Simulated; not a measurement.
Abridged output:

```
Relaxation: its limit of steps is 50 (relax.max_steps)
Pseudopotential: P, paw, valence charge 5
Crystal: 4 atoms, lattice volume = 75.721 Å³
Basis set: ecut = 500 eV, 1907 PW (Γ), exchange–correlation on 96×160×144 points (64 copies of the dense FFT grid, shifted against one another)
Bands: 14, of which v1, the nominal top of the filled ones, is band 10 counted from 1 (9 counted from 0)
Symmetry: 8 space group operations
k-points: 155 of 800
Functional: x = r2scan, c = r2scan + rvv10(b = 11.95, C = 0.0093); τ floored in thin density (d = 2e-4 eV/Å³)
SCF iter   1: F=—  HF=-3034.566460 eV  |F-HF|=—  |Δ(HF+E_count)|=         —  Δρ=4.51e-3  dr2=1.86e-2  dr2_τ=3.85e-2  ethr=1.77e-3  ⟨swp⟩=7.6  Hψ=16356  notcnv=0
SCF iter   2: F=—  HF=-3034.603912 eV  |F-HF|=—  |Δ(HF+E_count)|=   3.75e-2  Δρ=2.90e-3  dr2=7.00e-3  dr2_τ=1.09e-4  ethr=9.31e-5  ⟨swp⟩=3.0  Hψ=5886  notcnv=0
SCF 1 converged in 7 iterations: F = -3034.602737 eV  dr2 = 8.13e-9
relax step   1: F+E_penalty+E_count = -3034.60273678 eV  Δ(F+E_penalty+E_count) = +0.000e0 eV  max|allowed force component| = 4.490e-1 eV/Å  Δτ_max = 0.0000 Å  P = +3.891 GPa  Ω = 75.721 Å³  fix = [a, b, gamma]  reactions: a +5.439, b +5.703 GPa; gamma +0.081 GPa/rad  (7 SCF iters, dr2 threshold 1.00e-7 eV, accepted)
[... steps on the carried basis left out ...]
relax step   4: F+E_penalty+E_count = -3034.62530870 eV  Δ(F+E_penalty+E_count) = -5.562e-5 eV  max|allowed force component| = 1.083e-3 eV/Å  Δτ_max = 0.0012 Å  P = +2.428 GPa  Ω = 75.963 Å³  energy of the carried Pulay correction = -2.657e-5 eV  fix = [a, b, gamma]  reactions: a +5.129, b +2.154 GPa; gamma -0.919 GPa/rad  (4 SCF iters, dr2 threshold 2.58e-8 eV, accepted)
Crystal: 4 atoms, lattice volume = 75.963 Å³
SCF iter   1: F=—  HF=-3034.625336 eV  |F-HF|=—  |Δ(HF+E_count)|=         —  Δρ=3.58e-6  dr2=8.11e-9  dr2_τ=1.46e-9  ethr=9.99e-7  ⟨swp⟩=4.0  Hψ=23478  notcnv=0
SCF iter   2: F=—  HF=-3034.625336 eV  |F-HF|=—  |Δ(HF+E_count)|=   2.05e-7  Δρ=2.39e-6  dr2=4.44e-9  dr2_τ=2.35e-10  ethr=4.05e-11  ⟨swp⟩=4.6  Hψ=6230  notcnv=0
SCF 5 converged in 6 iterations: F = -3034.625336 eV  dr2 = 9.08e-14
SCF converged after 6 iterations
Free energy (F): -3034.625336 eV
Internal energy: -3034.623977 eV  (E = F + TS)
E sigma→0 (E₀):  -3034.624657 eV
Entropy (-TS):   -0.001359 eV (-0.340 meV/atom)
Fermi energy:    7.790722 eV
--- Forces (eV/Å), atoms counted from 1 ---
  atom   1  P      0.00000000     0.00108127     0.00076804
  atom   2  P      0.00000000    -0.00108127    -0.00076804
  atom   3  P      0.00000000     0.00108127    -0.00076804
  atom   4  P      0.00000000    -0.00108127     0.00076804
--- Stress (GPa, compression-positive) ---
        5.575244       0.000000       0.000000
        0.000000       1.707900       0.000000
        0.000000       0.000000       0.000055
  P = ⅓ Tr σ = 2.4277 GPa (24.277 kbar)
--- Relaxed structure (4 steps of the walk, 4 accepted, 1 SCFs on fresh bases) ---
  cell:  # Å, volume = 75.9631 Å³
    - [3.2149873646, -1.3920455989724588e-111, 0.0]
    - [1.6074936823, 5.2042616086, 0.0]
    - [0.0, 0.0, 4.540085592401014]
  atoms:
    - { symbol: P, position: [0.39861100565092467, 0.20277798869815056, 0.5860736506566542] }
    - { symbol: P, position: [0.6013889943490753, 0.7972220113018494, 0.41392634934334593] }
    - { symbol: P, position: [0.8986110056509249, 0.20277798869815056, 0.9139263493433462] }
    - { symbol: P, position: [0.10138899434907522, 0.7972220113018494, 0.08607365065665407] }
```

**Question.** What was computed, and what are the main results?

**Answer.** Black phosphorus (space group Cmce, No. 64), 4 atoms in the cell, held under biaxial compression in the plane of a and b while c and the atomic positions relaxed, with Kohn–Sham DFT with the r2SCAN+rVV10 functional, run with PAW and 500 eV plane waves, no spin-orbit coupling. The last SCF converged to F = -3034.625336 eV, or -758.6563 eV per atom, with a mean stress of 2.43 GPa. This is not a hydrostatic pressure: the normal stresses in the held plane are 5.58 and 1.71 GPa, while that along the relaxed c axis is practically zero. The total energy compares only with runs of the same code, potentials and settings.

Each relaxation kept the symmetry of its starting cell; stability was not tested.

Keys are those of the program.
